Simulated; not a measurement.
# Fault energy of cubic SiC on sliding a {111} shuffle plane along <110>

Cell of 6 layers at fixed height, atoms free along the normal alone. Materials are held in the type named, stable or not.

Calculation: PBE (plane waves to 420 eV, PAW). Spin–orbit coupling is left out; PBE gaps are too small against experiment.

```csv
slide (a/2<110>),γ (mJ/m²)
0.1,[?]
0.2,1095
0.3,2266
0.4,3355
```

Q: Some entries are withheld; supply them.

A: 
- 0.1, γ (mJ/m²): 283
